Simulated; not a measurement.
Start of a relaxation of (SiC)1/(GaN)5 wurtzite (11-20) superlattice on GaN (SiC held in this type, which need not be the stable form):

```
CELL_PARAMETERS angstrom
      5.57390     0.00000     0.00000
      0.00000     5.24372     0.00000
      0.00000     0.00000     9.54857
ATOMIC_POSITIONS crystal
  Si 0.00000 0.00000 0.00000
  C  0.00000 0.37600 0.00000
  Si 0.66667 0.50000 0.00000
  C  0.66667 0.87600 0.00000
  Ga 0.50000 0.00000 0.16297
  N  0.50000 0.37600 0.16297
  Ga 0.16667 0.50000 0.16297
  N  0.16667 0.87600 0.16297
  Ga 0.00000 0.00000 0.33149
  N  0.00000 0.37600 0.33149
  Ga 0.66667 0.50000 0.33149
  N  0.66667 0.87600 0.33149
  Ga 0.50000 0.00000 0.50000
  N  0.50000 0.37600 0.50000
  Ga 0.16667 0.50000 0.50000
  N  0.16667 0.87600 0.50000
  Ga 0.00000 0.00000 0.66851
  N  0.00000 0.37600 0.66851
  Ga 0.66667 0.50000 0.66851
  N  0.66667 0.87600 0.66851
  Ga 0.50000 0.00000 0.83703
  N  0.50000 0.37600 0.83703
  Ga 0.16667 0.50000 0.83703
  N  0.16667 0.87600 0.83703
```

Calculation: PBE (plane waves to 420 eV, PAW). No spin–orbit coupling. Its k-point mesh 4×5×3, Fermi–Dirac width 0.01 eV.

Held fixed: cell quantities a, b, angles; free forces relaxed under 0.02 eV/Å.

Question: What does it relax into, and how much energy is released?

Answer: The energy falls by 1.007 eV, and the end has space group Pmc2_1, which the start had and the run cannot lower.

```
CELL_PARAMETERS angstrom
      5.57390     0.00000     0.00000
      0.00000     5.24372     0.00000
      0.00000     0.00000     9.52588
ATOMIC_POSITIONS crystal
  Si 0.99710 0.98939 0.00000
  C  0.97567 0.34564 0.00000
  Si 0.66957 0.48939 0.00000
  C  0.69099 0.84564 0.00000
  Ga 0.50623 0.99578 0.15907
  N  0.50576 0.38279 0.15472
  Ga 0.16044 0.49578 0.15907
  N  0.16090 0.88279 0.15472
  Ga 0.99740 0.00544 0.33007
  N  0.00328 0.38216 0.33315
  Ga 0.66927 0.50544 0.33007
  N  0.66338 0.88216 0.33315
  Ga 0.49798 0.00598 0.50000
  N  0.50206 0.38266 0.50000
  Ga 0.16869 0.50598 0.50000
  N  0.16461 0.88266 0.50000
  Ga 0.99740 0.00544 0.66993
  N  0.00328 0.38216 0.66685
  Ga 0.66927 0.50544 0.66993
  N  0.66338 0.88216 0.66685
  Ga 0.50623 0.99578 0.84093
  N  0.50576 0.38279 0.84528
  Ga 0.16044 0.49578 0.84093
  N  0.16090 0.88279 0.84528
```
